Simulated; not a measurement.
Take Ag in the fcc (Cu type) structure (space group Fm-3m, No. 225; a = 4.105 Å) as the base.

The other end (x = 1) is Cu in the fcc (Cu type) structure (space group Fm-3m, No. 225): 11.44 Å³/atom, gap zero.

Method: r2SCAN (plane waves to 500 eV, PAW, without spin-orbit coupling).

Before the change:

* **Shortest interatomic distance**: 2.903 Å

Perturbation: a fraction x = 0.5 of the Ag sites is given to Cu, ordered in a cell of 4 atoms (starting symmetry C2/m) and fully relaxed.

Tabulated Pauling electronegativity and covalent radius: Ag 1.93, 1.45 Å; Cu 1.90, 1.32 Å.

Starting cell:

```xyz
4
Lattice="0.0000 -1.9295 -1.9295 -1.9295 -1.9295 3.8591 -3.8591 1.9295 -1.9295" Properties=species:S:1:pos:R:3 pbc="T T T"
Cu     0.0000     0.0000     0.0000
Ag    -1.9295     0.0000    -1.9295
Ag    -1.9295    -1.9295     0.0000
Cu    -3.8591     0.0000     0.0000
```

### Question
What happens to the deviation of the volume from the linear, shortest interatomic distance and mixing energy?

### Answer
The deviation of the volume from the linear (Vegard-type) interpolation amounts to +0.2 %; the shortest interatomic distance shrinks by 0.4253 Å to 2.477 Å; the mixing energy comes out as +0.11 eV/atom (to 0.01 eV only: unlike meshes or grids).

On relaxing, the mixed cell left the fcc lattice for a distorted monoclinic structure (C2/m), so these values are not those of an fcc alloy. Each cell is one ordered arrangement of few atoms, which overstates ordering effects compared with a random alloy. No phonon test of stability was made. The final runs are not spin-polarised.

The program is a quantum-chemistry and plane-wave code.
